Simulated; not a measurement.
A structure of TiSe2 on WTe2 (WTe2 trigonal-prismatic (1H), a metastable form; TiSe2 octahedral (1T); facing Se atop Te, which symmetry holds and which is mostly a maximum against sliding; layers strained to one cell) off equilibrium:

```yaml
crystal:
  lattice:
    - [3.51016, 0.00000, 0.00000]
    - [-1.75508, 3.03989, 0.00000]
    - [0.00000, 0.00000, 27.82000]
  atoms:
    - { symbol: Te, position: [0.66667, 0.33333, 0.32351] }
    - { symbol: W, position: [0.33333, 0.66667, 0.38857] }
    - { symbol: Te, position: [0.66667, 0.33333, 0.45363] }
    - { symbol: Se, position: [0.66667, 0.33333, 0.56506] }
    - { symbol: Ti, position: [0.00000, 0.00000, 0.62078] }
    - { symbol: Se, position: [0.33333, 0.66667, 0.67649] }
```

The numbers are results of PBE+D3(BJ) (plane waves to 420 eV, PAW), not measurements. Scalar-relativistic, without spin–orbit coupling; the runs are not spin-polarised. Its k-point mesh 15×15×1, Fermi–Dirac width 0.05 eV. A dipole correction is on.

### Question
What forces act on the atoms (eV/Å, in the order given)?

### Answer
| atom | Fx | Fy | Fz |
|---|---|---|---|
| Te1 | 0.000 | 0.000 | -0.207 |
| W2 | 0.000 | 0.000 | -0.054 |
| Te3 | 0.000 | 0.000 | -0.470 |
| Se4 | 0.000 | 0.000 | 0.802 |
| Ti5 | 0.000 | 0.000 | -0.165 |
| Se6 | 0.000 | 0.000 | 0.093 |
